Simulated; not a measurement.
Structures of equal composition on the (111) surface of silicon (Si plane on top): 2x2 Si adatom at H3; 2x2 Si adatom at T1; 2x2 Si adatom at T4. The slabs share one bottom face, and each structure is named by its start. These are constructed structures in small cells; real faces may alloy, dewet or reconstruct in larger ones, and not all known structures of the face are among them. Slabs of about 13 Å with all that they carry, Fermi-Dirac smearing of 0.025 eV. Bottom of the slabs: F caps. Relaxed from the named starts with such symmetry as they have, on meshes of like density; energies extrapolated to zero smearing; no spin-orbit coupling, no U. Spin-polarised runs, if any, are marked in brackets, and their order is one that fits the cell; the others ran without spin. Where a second, spin-polarised start was run, the lower counts.

Calculation: r2SCAN, at the PBE geometry (plane waves to 500 eV, PAW).

Rank these by energy per 1x1 cell (lowest first), as r2SCAN, at the PBE geometry gives it.

2x2 Si adatom at T4 (0.000 eV), 2x2 Si adatom at H3 (0.108 eV, no gap over 0.04 eV on the mesh), 2x2 Si adatom at T1 (0.694 eV, a narrow gap of 0.16 eV by band count)
